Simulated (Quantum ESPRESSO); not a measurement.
One base run on Li5Ti3O8 (R-3m, 16 atoms in the cell) and variants with one or two settings moved

```yaml
crystal:
  lattice:
    - [2.90013, 1.67439, 4.77785]
    - [-2.90013, 1.67439, 4.77785]
    - [0.00000, -3.34878, 4.77785]
  atoms:
    - { symbol: Li, position: [0.50000, 0.50000, 0.00000] }
    - { symbol: Li, position: [0.00000, 0.50000, 0.50000] }
    - { symbol: Li, position: [0.50000, 0.00000, 0.50000] }
    - { symbol: Li, position: [0.50000, 0.50000, 0.50000] }
    - { symbol: Li, position: [0.00000, 0.00000, 0.00000] }
    - { symbol: Ti, position: [0.50000, 0.00000, 0.00000] }
    - { symbol: Ti, position: [0.00000, 0.50000, 0.00000] }
    - { symbol: Ti, position: [0.00000, 0.00000, 0.50000] }
    - { symbol: O, position: [0.24490, 0.24490, 0.24490] }
    - { symbol: O, position: [0.75510, 0.75510, 0.75510] }
    - { symbol: O, position: [0.24962, 0.24962, 0.77449] }
    - { symbol: O, position: [0.75038, 0.75038, 0.22551] }
    - { symbol: O, position: [0.77449, 0.24962, 0.24962] }
    - { symbol: O, position: [0.22551, 0.75038, 0.75038] }
    - { symbol: O, position: [0.24962, 0.77449, 0.24962] }
    - { symbol: O, position: [0.75038, 0.22551, 0.75038] }
```

Base run A: LDA (PW92), PseudoDojo standard norm-conserving (LDA) pseudopotentials (Quantum ESPRESSO), self-consistent single point.

Its settings: ecutwfc = 85 Ry; occupations = smearing; smearing = methfessel-paxton; degauss = 0.0073499 Ry; potentials = {Li: Li.upf, Ti: Ti.upf, O: O.upf}; K_POINTS = automatic 4 4 4 0 0 0; conv_thr = 1e-10 Ry; mixing_beta = 0.4.

The starting cell comes from a database of computed structures (which also holds hypothetical and non-ambient phases and stackings), without a prior relaxation at this level. Its lattice was rescaled by a random factor within 2.5 % of one. Spin polarisation is off; with an odd number of electrons in the cell that forces a metal, and a magnetic state may lie lower. In the base run, with a pressure of about -5 GPa the cell is away from its equilibrium volume at this level.

ΔF is the free energy per atom less that of run A. 

Run A gave: pressure (GPa) -5.07; largest force (eV/Å) 0.073; k-points 13.

Runs:
- B: nbnd: default → 51
- C: ecutrho: default → 510 Ry
- D: degauss: 0.0073499 Ry → 0.002205 Ry; K_POINTS: automatic 4 4 4 0 0 0 → automatic 3 3 3 0 0 0
- E: smearing: methfessel-paxton → fermi-dirac; degauss: 0.0073499 Ry → 0.02205 Ry
- F: ecutwfc: 85 Ry → 51 Ry
- G: diago_david_ndim: default → 4
- H: startingwfc: default → atomic

### Question
What does run B change against A?

### Answer
The free energy hardly moves (within 1 meV/atom), the pressure stays at -5.07 GPa and the largest force goes from 0.073 to 0.087 eV/Å. The default here is 60 bands. For 99 electrons in a metal, 51 leave hardly any empty ones, so the change in force is an artefact of too few bands.

### Question
What does run E change against A?

### Answer
The free energy falls by 30.8 meV/atom, the pressure goes from -5.07 to -4.55 GPa and the largest force goes from 0.073 to 0.062 eV/Å.

```json
[
 {"run": "A", "ΔF (meV/atom)": "0.00", "pressure (GPa)": "-5.07", "largest force (eV/Å)": "0.073", "k-points": "13"},
 {"run": "B", "ΔF (meV/atom)": "0.02", "pressure (GPa)": "-5.07", "largest force (eV/Å)": "0.087", "k-points": "13"},
 {"run": "C", "ΔF (meV/atom)": "0.00", "pressure (GPa)": "-5.07", "largest force (eV/Å)": "0.073", "k-points": "13"},
 {"run": "D", "ΔF (meV/atom)": "-1.57", "pressure (GPa)": "-5.13", "largest force (eV/Å)": "0.056", "k-points": "6"},
 {"run": "E", "ΔF (meV/atom)": "-30.8", "pressure (GPa)": "-4.55", "largest force (eV/Å)": "0.062", "k-points": "13"},
 {"run": "F", "ΔF (meV/atom)": "391.6", "pressure (GPa)": "-44.83", "largest force (eV/Å)": "0.117", "k-points": "13"},
 {"run": "G", "ΔF (meV/atom)": "0.00", "pressure (GPa)": "-5.07", "largest force (eV/Å)": "0.073", "k-points": "13"},
 {"run": "H", "ΔF (meV/atom)": "0.00", "pressure (GPa)": "-5.07", "largest force (eV/Å)": "0.073", "k-points": "13"}
]
```
